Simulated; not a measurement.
## Pressure series in FeS2

Consider FeS$_{2}$ (space group Pa-3, No. 205; non-magnetic).

```xyz
12
Lattice="5.4029 0.0000 0.0000 0.0000 5.4029 0.0000 0.0000 0.0000 5.4029" Properties=species:S:1:pos:R:3 pbc="T T T"
Fe     0.0000     0.0000     0.0000
Fe     2.7014     2.7014     0.0000
Fe     0.0000     2.7014     2.7014
Fe     2.7014     0.0000     2.7014
S      2.0801     2.0801     2.0801
S      4.7815     0.6213     3.3227
S      3.3227     4.7815     0.6213
S      0.6213     3.3227     4.7815
S      3.3227     3.3227     3.3227
S      0.6213     4.7815     2.0801
S      2.0801     0.6213     4.7815
S      4.7815     2.0801     0.6213
```

Cell and atoms are relaxed at each pressure.

The values are results of r2SCAN, no SOC, not measurements.

```csv
pressure (GPa),volume per atom (Å³/atom)
0,13.143
4.5,?
9,12.488
15,12.138
22.5,11.766
30,11.447
```

Task: Fit the third-order Birch–Murnaghan form P(V) = (3B₀/2)[(V₀/V)^(7/3) − (V₀/V)^(5/3)]·[1 + (3/4)(B₀′ − 4)((V₀/V)^(2/3) − 1)] (squares taken in P) to the rows shown and predict the withheld row.

Result: Least squares on the printed values gives V₀ = 13.143 Å³/atom, B₀ = 156 GPa, B₀′ = 4.8; this predicts 12.792 Å³/atom, and the run gives 12.792 Å³/atom, in agreement.

Load acts through the strain it causes; cell and atoms are relaxed under it. Stability against distortions was not tested. No other phases were tried under pressure. Seeded moments were not kept for the base. The final runs are not spin-polarised.
